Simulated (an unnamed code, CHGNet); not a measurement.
How well does each level of theory give the cohesive energy of rutile MgH2?

Reference value: 2.26 ± 0.003 eV/atom (measured, 0 K, zero-point energy not removed; as tabulated in Pozzo and Alfè (2008), arXiv:0801.2865).

| level (code) | value (eV/atom) | cell (Å³/atom) | difference (eV/atom) |
|---|---|---|---|
| CHGNet 0.3.0 (CHGNet) | 2.40 | 10.17 | +0.14 |
| LDA (unnamed code) | 2.53 | 9.72 | +0.27 |
| PBE (unnamed code) | 2.19 | 10.25 | -0.07 |
| PBEsol (unnamed code) | 2.32 | 10.04 | +0.06 |
| r²SCAN (unnamed code) | 2.39 | 10.04 | +0.13 |
| HSE06 (unnamed code) | 2.24 | 10.06 | -0.02 |
| PBE0 (unnamed code) | 2.24 | 10.06 | -0.02 |

These differences don't rank the levels. Hydrogen is so light that the zero-point energy of MgH2 is as large as most of them, and removing it would raise the reference: levels that now lie well above it would move closer, those just above it could end below it, and those already below it would move further away. As printed, within 0.3 eV/atom (CHGNet 0.3.0 left aside): LDA, PBE, PBEsol, r²SCAN, HSE06, PBE0. The least costly first-principles kind among them: DFT without exact exchange (LDA, PBE, PBEsol, r²SCAN).

The reference still includes the effect of zero-point motion, while the calculations are for a static lattice, so the differences are not the levels' errors alone.  CHGNet 0.3.0: free atoms can lie outside what these potentials were trained on. CHGNet 0.3.0: the energies of CHGNet 0.3.0 hold corrections fitted to measured formation enthalpies. Each level is taken at its own relaxed cell. Cutoffs and k meshes differ between the levels. The unnamed code's density-functional and Hartree–Fock values are scalar-relativistic unless marked +SOC, with PAW data made under PBE.

Machine-learned potentials (CHGNet 0.3.0) are trained on DFT data, which may include these solids.

Differences are worked out from the printed values.

The unnamed code is a program for electronic structure.
